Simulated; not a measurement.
GaN: response to strain

The reference is GaN in the zinc blende structure (space group F-43m, No. 216; a = 4.549 Å). Axes: x, y, z lie along the cube axes.

Strains are applied to the cell and any free atomic positions relax; under biaxial strain the out-of-plane vector relaxes too.

Level of theory: plane-wave PAW DFT at the PBE level (unnamed code 420 eV), scalar-relativistic without spin-orbit coupling, earlier PAW set.

Notes on the quantities. energy relative to the base: free energy F.

```json
[
 {"variant": "base", "energy relative to the base": "0 meV/atom", "band gap": "1.54 eV", "electron mass": "0.14 mₑ (at Γ)", "space group": "F-43m (No. 216)"},
 {"variant": "biaxial strain −1.06 %, plane normal [001], relaxed out of plane", "energy relative to the base": "+2.1 meV/atom", "band gap": "1.57 eV", "electron mass": "0.15 mₑ (at Γ)", "space group": "I-4m2 (No. 119)"},
 {"variant": "biaxial strain +0.59 %, plane normal [001], relaxed out of plane", "energy relative to the base": "?", "band gap": "?", "electron mass": "0.14 mₑ (at Γ)", "space group": "I-4m2 (No. 119)"},
 {"variant": "uniaxial strain ε_xx = +0.53 %", "energy relative to the base": "+0.3 meV/atom", "band gap": "1.50 eV", "electron mass": "0.14 mₑ (at Γ)", "space group": "I-4m2 (No. 119)"},
 {"variant": "uniaxial strain ε_xx = +1.91 %", "energy relative to the base": "+3.3 meV/atom", "band gap": "1.39 eV", "electron mass": "0.13 mₑ (at Γ)", "space group": "I-4m2 (No. 119)"},
 {"variant": "tensor shear ε_xz = −3.02 %", "energy relative to the base": "+19 meV/atom", "band gap": "1.28 eV", "electron mass": "–", "space group": "Imm2 (No. 44)"}
]
```

### Question
Complete the table.

### Answer

- biaxial strain +0.59 %, plane normal [001], relaxed out of plane, energy relative to the base: +0.6 meV/atom
- biaxial strain +0.59 %, plane normal [001], relaxed out of plane, band gap: 1.47 eV

Masses are band curvatures over ±0.01 Å⁻¹ around the edge. Whether these cells are dynamically stable was not tested. This is not the structure that GaN has at room temperature and ambient pressure.
